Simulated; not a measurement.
Base system: W in the bcc (W type) structure (space group Im-3m, No. 229; relaxed with 0.1 eV smearing).

```xyz
1
Lattice="-1.5920 1.5920 1.5920 1.5920 -1.5920 1.5920 1.5920 1.5920 -1.5920" Properties=species:S:1:pos:R:3 pbc="T T T"
W      0.0000     0.0000     0.0000
```

Cartesian axes are those of the cell as printed.

Level of theory: PBE, no spin-orbit coupling, earlier PAW set.

Base values:

| Item | Value |
|---|---|
| Shortest interatomic distance | 2.757 Å |

The change: tensor shear ε_xz = +0.86 % (engineering shear γ = 0.0172); the atoms relax in the strained cell.

**Question.** Predict the new shortest interatomic distance and energy relative to the base.

**Answer.** The shortest interatomic distance falls by 0.0158 Å to 2.742 Å; the energy increases by 2.1 meV/atom.

Whether these cells are dynamically stable was not tested. All final runs are without spin polarisation.
